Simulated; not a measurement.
Base system: SrTe in the rock salt structure (space group Fm-3m, No. 225; a = 6.7190 Å). Axes: x, y, z lie along the cube axes.

Now apply this change: the cell is stretched by 2.50 % along z with no lateral relaxation, atoms relaxed at fixed cell.

Calculations: Kohn–Sham DFT with the PBE functional, run with PAW and 420 eV plane waves, scalar-relativistic without spin-orbit coupling.

Question: Give the band edges at the high-symmetry points of the new zone, measured from its valence-band maximum.

Answer: 
```csv
point,valence edge (eV),conduction edge (eV)
Γ,0.00,2.62
X,-0.71,1.84
P,-1.35,3.82
N,-1.00,3.82
M,-0.66,1.84
S,-0.88,2.96
S₀,-0.88,2.96
R,-1.45,3.83
G,-1.45,3.83
```

The gap is 1.84 eV, indirect, Γ → X.

With Te present, leaving out spin-orbit coupling can change the band edges. The cells carry an imposed strain or load. Stability against distortions was not tested. Labels are those of the standard path for the cell's own space group.
